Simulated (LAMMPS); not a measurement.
Chemical order in Al (fcc) with 25 % of Al sites Cu, bulk, by atom swaps with MD. This fcc solid solution is hypothetical: real Al dissolves far less Cu, and the rest forms Al₂Cu.

All values are model results, not measurements: classical MD, pair style eam/alloy, file AlCu.eam.alloy, run in LAMMPS.

| T (K) | Warren-Cowley parameter Al-Cu, first shell (negative: neighbours more often than at random; error set to 0.002 at least) | energy change from the random arrangement at the same T |
|---|---|---|
| 310 | -0.148 ± 0.002 | -11 meV/atom |
| 520 | -0.122 ± 0.002 | -11 meV/atom |
| 730 | -0.100 ± 0.003 | -11 meV/atom |

Each row starts from its own random arrangement of 864 atoms. At 0 K these starts have energies of -3.505, -3.503 and -3.501 eV/atom (from the 310 K row to the 730 K row), so the equal energy changes don't show that the energy gained by ordering is independent of temperature.

Uncertainties are statistical and leave out the potential's own error.
